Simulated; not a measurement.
## YN under a change: isotropic strain +0.73 %

Start from YN in the rock salt structure (space group Fm-3m, No. 225; a = 4.896 Å).

The change: an isotropic linear strain of +0.73 %; the atoms relax in the strained cell.

The values are results of r2SCAN (PAW, spin-orbit coupling left out), not measurements. Settings: 12×12×12 k-points, 0.05 eV Fermi–Dirac smearing.

```tsv
quantity	base	changed	shift
volume per atom	14.67 Å³	14.99 Å³	+0.32 Å³
shortest interatomic distance	244.8 pm	246.6 pm	+1.8 pm
energy relative to the base (free energy F)	0 meV/atom	+3.6 meV/atom	+3.6 meV/atom
band gap	0.58 eV	0.62 eV	+0.04 eV
gap character	indirect, Γ → X	indirect, Γ → X	–
mean gap deformation potential ΔEg/Δln V	–	+1.6 eV	–
width of the top valence band	2.28 eV	2.22 eV	-0.06 eV
electron mass	1.3 mₑ along k, 0.15 mₑ across (at X)	1.3 mₑ along k, 0.15 mₑ across (at X)	–
```

Final structure:

```xyz
2
Lattice="0.0000 2.4657 2.4657 2.4657 0.0000 2.4657 2.4657 2.4657 0.0000" Properties=species:S:1:pos:R:3 pbc="T T T"
N      0.0000     0.0000     0.0000
Y      2.4657     2.4657     2.4657
```

Masses are band curvatures over ±0.01 Å⁻¹ around the edge. Along k means along the line from Γ to the band edge. Stability against distortions was not tested.
